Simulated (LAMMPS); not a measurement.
System: a symmetric tilt boundary about [001] in CdTe (zinc blende), boundary plane (410).

Model: classical MD, pair style sw, file CdTe.sw, run in LAMMPS.

Σ17, energy 0.40 J/m² at 0 K; heated in steps, 60 ps sampled at each, free outer surfaces; steps at which the grains lost their order are left out.

| T (K) | disordered width (Å) | disordered share in the grains |
|---|---|---|
| 675 | 4.6 | 0.00 |
| 945 | 5.0 | 0.01 |
| 1080 | 5.6 | 0.02 |
| 1215 | ? | 0.07 |
| 1310 | ? | 0.10 |

**Question.** Fill in the missing entries.

**Answer.** 
- 1310, disordered width (Å): 6.0
- 1215, disordered width (Å): 5.7
